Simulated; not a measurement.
PBE against PBEsol: C, biaxial strain −4.85 %, plane normal [111], relaxed out of plane

The parent structure is C in the diamond structure (space group Fd-3m, No. 227; a = 3.5716 Å). Axes: x, y, z lie along the cube axes.

(Cell as relaxed with PBE.)

Levels (PAW): PBE (420 eV, no spin-orbit coupling); PBEsol (420 eV, scalar-relativistic without spin-orbit coupling).

Each level relaxes its own structure.

```tsv
base	PBE	PBEsol
volume per atom	5.69 Å³	5.61 Å³
lattice parameter a	3.572 Å	3.554 Å
band gap	4.13 eV	4.03 eV
```

Modification: biaxial strain −4.85 %, plane normal [111], relaxed out of plane (Cartesian); in-plane vectors clamped, the third vector and the atoms free.

| quantity | PBE | PBEsol |
|---|---|---|
| valence-band top at Γ (three highest levels, from the VBM) | 0.00, 0.00, -0.44 eV | … |
| mean in-plane stress (compression positive) | +74.6 GPa | … |
| smallest direct gap | 4.50 eV | … |

Task: Given the PBE results, estimate those of PBEsol.

Result: 
- valence-band top at Γ (three highest levels, from the VBM), PBEsol: 0.00, 0.00, -0.51 eV
- mean in-plane stress (compression positive), PBEsol: +76.9 GPa
- smallest direct gap, PBEsol: 4.47 eV

PBE's in-plane stress lies 2.3 GPa below PBEsol's; PBE's smallest direct gap lies 0.036 eV above PBEsol's. Neither level is exact; PBEsol is the comparison here, not a measurement.

Stability against distortions was not tested.
